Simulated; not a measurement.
Take KNbO₃ in the cubic perovskite structure (space group Pm-3m, No. 221; a = 3.986 Å) as the base. Axes: x, y, z lie along the cube axes.

Method: PBEsol (PAW; 420 eV plane waves; without spin-orbit coupling).

For the base:

```
Quantity    Value
--------  -------
Band gap  1.53 eV
```

One thing is altered: tensor shear ε_yz = +3.64 % (engineering shear γ = 0.0728), atoms relaxed at fixed cell.

### Question
How does this affect the band gap?

### Answer
The band gap drops by 0.17 eV, from 1.53 eV to 1.36 eV.

### Question
How does this affect the stress?

### Answer
The stress (xx, yy, zz, yz, xz, xy; compression positive) is (0.14, 0.23, 0.23, -6.94, 0.00, 0.00) GPa.

The cells carry an imposed strain or load. Stability against distortions was not tested. Many cubic perovskites are stable only at high temperature; tilts and polar distortions were not tested. This is not the structure that KNbO3 has at room temperature and ambient pressure.
